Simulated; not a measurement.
The starting structures come from a database of crystals and need not be the phases stable at ambient conditions.

 Where the default PAW files enter, the runs use the earlier of the program's two default sets.

By PBEsol, the system below comes out a metal.

Given:

```yaml
crystal:
  lattice:
    - [3.45308, 0.00000, 0.00000]
    - [0.00000, 3.55109, 0.00000]
    - [1.72654, 1.77554, 2.33834]
  atoms:
    - { symbol: Sn, position: [0.00000, 0.00000, 0.00000] }
```

Space group of this cell: Immm. The cell is taken as given; by PBEsol its mean pressure is -3.6 GPa.

Computed with PBEsol (plane waves, PAW).

The current runs along the normal of the first two printed vectors; no spin-orbit coupling. Scaled by the factor s: all lengths (ions clamped). The meshes follow the cell: 26×26×26 and 28×26 across at s = 0.98, 24×24×24 and 28×26 across at s = 1.00, 24×24×24 and 26×26 across at s = 1.02.

```csv
s,mean pressure (GPa),ballistic conductance per area (both spins) (× 10¹⁵ S/m²)
0.98,-1.0,1.23
1.00,-3.6,1.15
1.02,-5.5,?
```

Question: Take the slope of the ballistic conductance per area (both spins) against ln s from the two given rows, extrapolate to s = 1.02, and say what the run there gives.

Answer: Slope = (1.23 − 1.15) / ln 0.98 = -3.96 × 10¹⁵ S/m². The line gives 1.15 + (-3.96) × ln 1.02 = 1.07 × 10¹⁵ S/m². The run gives 1.09 × 10¹⁵ S/m², 0.02 × 10¹⁵ S/m² over the line. So small a difference can come from the meshes across, which count whole channels at each point and change between the rows, so it doesn't show a curvature.
